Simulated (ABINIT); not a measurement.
ABINIT run on KCl (P1, 2 atoms in the cell): self-consistent single point.

Method: PBE, norm-conserving pseudopotentials (PseudoDojo nc-sr-05 PBE standard) (plane waves; ABINIT 10.0.3).

The change in words: lattice scaled by 0.98. Reference geometry:
```
CELL_PARAMETERS angstrom
      0.00000     3.14187     3.14187
      3.14187     0.00000     3.14187
      3.14187     3.14187     0.00000
ATOMIC_POSITIONS crystal
  K  0.99907 0.99961 0.99974
  Cl 0.50093 0.50039 0.50026
```

Reference input (self-consistent single point, DFT, PBE, plane waves, norm-conserving pseudopotentials (PseudoDojo nc-sr-05 PBE standard)): pseudos = [K.upf, Cl.upf]; ecut = 1007 eV; occopt = 1; ngkpt = 5 5 5; nshiftk = 1; shiftk = 0 0 0; potentials = PseudoDojo nc-sr-05 PBE standard; nband = 11; kptopt = 1; nstep = 60; tolvrs = 1e-10; diemac = 12. This run's input differs from it in these lines:

```diff
@@ -3,3 +3,3 @@
 pseudos "K.upf, Cl.upf"
-acell 8.3965731586 8.3965731586 8.3965731586
+acell 8.2286427644 8.2286427644 8.2286427644
 rprim
```

Log, with long lists cut:

```
--- !BeginCycle
solver: {iscf: 7, nstep: 60, nline: 4, wfoptalg: 0, }
tolerances: {tolvrs: 1.00E-10, }
...

     iter   Etot(hartree)      deltaE(h)  residm     vres2
 ETOT  1  -46.571785271890    -4.657E+01 3.613E-02 1.862E+02
 ETOT  2  -46.594480328379    -2.270E-02 2.637E-02 2.421E+01
 ETOT  3  -46.597073416394    -2.593E-03 3.860E-03 1.082E+00
 ETOT  4  -46.597112316856    -3.890E-05 4.407E-03 4.392E-02
 ETOT  5  -46.597112881033    -5.642E-07 1.263E-03 1.185E-03
   [... 2 lines left out ...]
 ETOT  8  -46.597112930039    -3.626E-11 3.641E-04 3.430E-08
 ETOT  9  -46.597112930042    -2.224E-12 2.057E-04 3.475E-09
 ETOT 10  -46.597112930042    -7.532E-13 1.394E-04 1.806E-10
 ETOT 11  -46.597112930042     3.908E-13 9.228E-05 1.890E-11
 At SCF step   11       vres2   =  1.89E-11 < tolvrs=  1.00E-10 =>converged.

 Cartesian components of stress tensor (hartree/bohr^3)
  sigma(1 1)= -7.59083298E-05  sigma(3 2)=  1.87641131E-08
  sigma(2 2)= -7.59528629E-05  sigma(3 1)=  1.02090337E-08
  sigma(3 3)= -7.59670095E-05  sigma(2 1)=  9.23398898E-09

 ----iterations are completed or convergence reached----

 reduced coordinates (array xred) for    2 atoms
       0.999073000000      0.999614000000      0.999740000000
       0.500927000000      0.500386000000      0.500260000000
 cartesian forces (eV/Angstrom) at end:
    1      0.00703746824242     0.01293293233070     0.01430636438182
    2     -0.00703746824242    -0.01293293233070    -0.01430636438182
 frms,max,avg= 1.1852690E-02 1.4306364E-02   1.175E-07  2.405E-07  2.700E-07 e/A
   [... lines left out ...]
 Fermi (or HOMO) energy (hartree) =   0.00548   Average Vxc (hartree)=  -0.29086
 Fermi (or HOMO) energy (eV) =   0.14909   Average Vxc (eV)=  -7.91472
   [... lines left out ...]
total_energy        : -4.65971129300419E+01
total_energy_eV     : -1.26797192670714E+03
band_energy         : -5.22187312667449E+00
...

-Cartesian components of stress tensor (GPa)         [Pressure=  2.2343E+00 GPa]
- sigma(1 1)= -2.23329979E+00  sigma(3 2)=  5.52059173E-04
- sigma(2 2)= -2.23461000E+00  sigma(3 1)=  3.00360089E-04
- sigma(3 3)= -2.23502621E+00  sigma(2 1)=  2.71673290E-04

 Calculation completed.
```

The run converged in 11 iterations. Against the reference run the free energy rises by 17.0 meV/atom, the pressure goes from 0.83 to 2.23 GPa, the largest force goes from 0.016 to 0.021 eV/Å and the gap on the mesh goes from 5.205 to 5.423 eV.

The starting cell comes from a database of computed structures (which also holds hypothetical and non-ambient phases and stackings), without a prior relaxation at this level. Its atoms were displaced at random from the sites of space group no. 225. For this run, on top of that: lattice scaled by 0.98.

Cost on one core of a shared machine: roughly 2 min.
